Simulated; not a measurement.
Time series of an NVE run of composition Si15As, cell Si60As4, brought to this temperature after a much hotter stage, at a temperature that wasn't checked against the liquidus, so perhaps supercooled [in the run: it was liquid; density 2.68 g/cm³]. The numbers are results of PBE (plane waves, PAW), not measurements. Free energies are counted from the first row's. On the run's last frame a denser k-mesh moved the forces by 0.093 eV/Å rms, the static pressure by 0.10 GPa and the free energy by 12 meV/atom, which is about how far such values are converged.

```csv
t (fs),F − F0 (eV),E_kin (eV),P (GPa)
0.0,0.000,12.808,0.20
152.0,0.020,12.790,-1.14
304.0,-0.863,13.668,0.31
456.0,0.934,11.876,-1.34
608.0,1.181,11.628,-1.96
760.0,1.672,11.144,-1.49
912.0,0.632,12.174,-0.62
1064.0,0.741,12.069,-0.91
1216.0,0.523,12.285,-0.27
1368.0,-0.574,13.381,-0.86
1520.0,1.675,11.135,0.95
1672.0,0.897,11.913,0.54
1824.0,2.525,10.286,-0.01
1976.0,1.297,11.514,0.12
2128.0,0.434,12.373,-0.63
2280.0,1.028,11.784,0.13
2432.0,0.450,12.359,1.45
2584.0,2.367,10.446,-1.93
2736.0,0.238,12.573,-1.48
2888.0,1.498,11.311,-1.59
3040.0,0.270,12.541,-1.32
3192.0,0.444,12.365,-0.81
3344.0,-0.934,13.736,1.19
3496.0,0.652,12.157,1.53
3648.0,1.026,11.783,-0.69
3800.0,0.724,12.086,-1.59
3952.0,1.080,11.737,-0.23
4104.0,0.235,12.574,-0.36
4256.0,1.478,11.337,-1.42
4408.0,0.569,12.240,-0.78
4560.0,1.253,11.556,-0.07
4712.0,-0.540,13.349,-0.46
4864.0,0.211,12.599,-1.97
5016.0,1.206,11.609,1.00
5168.0,1.057,11.754,-0.52
5320.0,1.629,11.188,1.82
5472.0,1.098,11.707,0.91
5624.0,0.131,12.680,0.21
5776.0,0.571,12.241,-0.89
5928.0,-0.078,12.887,-1.27
6080.0,1.513,11.296,0.19
6232.0,2.366,10.448,1.42
6384.0,1.051,11.760,-1.14
6536.0,0.626,12.185,0.20
6688.0,0.665,12.144,-0.42
6840.0,1.308,11.502,0.21
6992.0,1.943,10.874,-0.54
7144.0,1.437,11.375,-0.22
7296.0,0.311,12.496,-1.47
7448.0,-0.635,13.445,-0.99
7600.0,0.877,11.936,-0.47
7752.0,-0.649,13.455,-1.31
7904.0,0.306,12.507,0.06
```

Problem. Estimate the mean temperature and pressure of the run and judge its energy conservation.

Solution. With 3N − 3 = 189 degrees of freedom, T = 2⟨E_kin⟩/((3N − 3)k_B) = 1495 ± 10 K over all steps; mean pressure -0.32 ± 0.06 GPa; F + E_kin drifts by 0.00 meV/atom per ps, negligible against the kinetic energy.
